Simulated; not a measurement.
An input (PBE, PAW, 420 eV (no SOC)):

Input:
```yaml
crystal:
  lattice:
    - [4.0734813461, 0, 0]
    - [0, 4.0734813461, 0]
    - [0, 0, 4.0430822316]
  atoms:
    - { symbol: Tl, position: [0, 0, 0] }
    - { symbol: Br, position: [0.5, 0.5, 0.5] }
basis: { ecutwfc: 420, ecutrho_ratio: 4, xc_grid: 2, fft_grid_basis: typed }
kpoints: { mp_grid: { grid: [8, 8, 8] } }
hamiltonian:
  xc: pbe
  dispersion: none
  pseudopotentials: { kind: paw }
scf: { occupations: { method: fermi_dirac, width: 0.05 } }
relax: { f_tol: 0.005, max_steps: 50, cell: { stress_tol: 0.01, fix: [a, b, gamma] } }
output: { forces: true, stress: true }
checkpoint: { write: state.ck, write_every: 1000 }
```

Problem. Which symmetry and how many k-points will the program report, and about how many plane waves at Γ?

Solution. Space group P4/mmm (ITA 123) with 16 operations, k-points 75 of 512, and 1341 plane waves at Γ.

The cells carry an imposed strain or load. Stability against distortions was not tested. The cell was made from TlBr in the CsCl type structure (space group Pm-3m, No. 221) by this change: biaxial strain +0.50 %, plane normal [001], relaxed out of plane.
